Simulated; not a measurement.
A 32-atom cell of fcc Ir with an O atom off centre in an Ir vacancy, charge 0, off equilibrium (a step of a relaxation). Calculation: PBE, PAW (plane waves to 420 eV). 6×6×6 shifted k-points, no spin polarisation. The relaxation began from host sites. No random moves were made, so the site's symmetry is held. Other starts of this defect can end lower.

```
32
Lattice="7.742 0.000 0.000 0.000 7.742 0.000 0.000 0.000 7.742" Properties=species:S:1:pos:R:3 pbc="T T T"
Ir    -0.004     1.961     1.961
Ir     1.958     0.000     1.949
Ir     1.958     1.949     0.000
Ir    -0.015     0.000     3.871
Ir    -0.004     1.961     5.781
Ir     1.958     0.000     5.793
Ir     1.950     1.929     3.871
Ir    -0.015     3.871     0.000
Ir    -0.004     5.781     1.961
Ir     1.950     3.871     1.929
Ir     1.958     5.793     0.000
Ir     0.023     3.871     3.871
Ir    -0.004     5.781     5.781
Ir     1.950     3.871     5.813
Ir     1.950     5.813     3.871
Ir     3.962     0.000     0.000
Ir     3.906     1.942     1.942
Ir     5.854     0.000     1.921
Ir     5.854     1.921     0.000
Ir     3.865     0.000     3.871
Ir     3.906     1.942     5.800
Ir     5.854     0.000     5.821
Ir     5.816     1.933     3.871
Ir     3.865     3.871     0.000
Ir     3.906     5.800     1.942
Ir     5.816     3.871     1.933
Ir     5.854     5.821     0.000
Ir     3.891     3.871     3.871
Ir     3.906     5.800     5.800
Ir     5.816     3.871     5.809
Ir     5.816     5.809     3.871
O      0.858     0.000     0.000
```

**Question.** Which atoms (counted from 1) feel the largest forces, and how much energy is released by the end of this relaxation?

**Answer.** 
| atom | Fx | Fy | Fz | size (eV/Å) |
|---|---|---|---|---|
| O32 | 0.35 | 0.00 | 0.00 | 0.35 |
| Ir16 | -0.30 | 0.00 | 0.00 | 0.30 |
| Ir6 | 0.03 | 0.00 | 0.21 | 0.21 |
| Ir2 | 0.03 | 0.00 | -0.21 | 0.21 |
| Ir11 | 0.03 | 0.21 | 0.00 | 0.21 |
| Ir3 | 0.03 | -0.21 | 0.00 | 0.21 |
Relaxation lowers the energy by 0.019 eV.
